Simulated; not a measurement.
HfC: response to strain and stress

The reference is HfC in the rock salt structure (space group Fm-3m, No. 225; relaxed with 0.1 eV smearing).

```yaml
crystal:
  lattice:
    - [0.00000, 2.32568, 2.32568]
    - [2.32568, 0.00000, 2.32568]
    - [2.32568, 2.32568, 0.00000]
  atoms:
    - { symbol: C, position: [0.00000, 0.00000, 0.00000] }
    - { symbol: Hf, position: [0.50000, 0.50000, 0.50000] }
```

Cartesian axes are those of the cell as printed.

Atoms relax in every strained cell; under biaxial strain the out-of-plane vector relaxes, under stress the whole cell.

All numbers come from Kohn–Sham DFT with the PBE functional, run with PAW and 420 eV plane waves, no spin-orbit coupling.

Notes on the quantities. energy relative to the base: free energy F.

```csv
variant,energy relative to the base,volume per atom,space group,pressure
base,0 meV/atom,12.58 Å³,Fm-3m (No. 225),0.0 GPa
"biaxial strain −1.62 %, plane normal [111]",+11 meV/atom,12.28 Å³,R-3m (No. 166),6.0 GPa
isotropic strain −4.59 %,+200 meV/atom,10.93 Å³,Fm-3m (No. 225),43.5 GPa
isotropic strain −0.45 %,+1.7 meV/atom,12.41 Å³,Fm-3m (No. 225),3.3 GPa
uniaxial strain ε_xx = −3.41 %,+26 meV/atom,12.15 Å³,I4/mmm (No. 139),9.3 GPa
uniaxial strain ε_yy = −1.02 %,+2.1 meV/atom,12.45 Å³,I4/mmm (No. 139),2.5 GPa
tensor shear ε_yz = −1.37 %,+5.0 meV/atom,12.58 Å³,Immm (No. 71),0.0 GPa
0.5 GPa uniaxial tension along z,0.0 meV/atom,12.59 Å³,I4/mmm (No. 139),–
2 GPa uniaxial tension along z,+0.3 meV/atom,12.62 Å³,I4/mmm (No. 139),–
tensor shear ε_xy = +3.17 %,+27 meV/atom,12.57 Å³,Immm (No. 71),0.2 GPa
```

Relaxations keep the symmetry that start and load share; stability was not tested.
